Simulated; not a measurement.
**Pd: biaxial strain +0.80 %, plane normal [001], relaxed out of plane**

Start from Pd in the fcc (Cu type) structure (space group Fm-3m, No. 225; a = 3.9104 Å; relaxed with 0.1 eV smearing). Axes: x, y, z lie along the cube axes.

One thing is altered: tensile biaxial strain of 0.80 % in the plane normal to [001], as in epitaxy on a mismatched substrate; the out-of-plane cell vector and the atoms relax.

Method: plane-wave PAW DFT at the r2SCAN level (unnamed code 500 eV), scalar-relativistic without spin-orbit coupling. Settings: 29×29×29 k-points, 0.1 eV Fermi–Dirac smearing.

- Volume per atom: 15.00 Å³ (base 14.95 Å³)
- Space group: I4/mmm (No. 139) (base Fm-3m (No. 225))
- Shortest interatomic distance: 2.759 Å (base 2.765 Å)
- Energy relative to the base (free energy F): +0.7 meV/atom
- Pressure (mean of the normal stresses, compression positive): -0.6 GPa (base 0.0 GPa)
- Band gap: zero (base zero)
- Out-of-plane strain: -1.24 %
- Mean in-plane stress (compression positive): -0.9 GPa

Final structure (turned so that z lies along the plane normal):

```yaml
crystal:
  lattice:
    - [2.78719, 0.00000, 0.00000]
    - [0.00000, 2.78719, 0.00000]
    - [1.39359, -1.39359, 1.93095]
  atoms:
    - { symbol: Pd, position: [0.00000, 0.00000, 0.00000] }
```

No phonon test of stability was made. The final runs are not spin-polarised. Pd has a high density of states at the Fermi level and may be magnetic at this level.
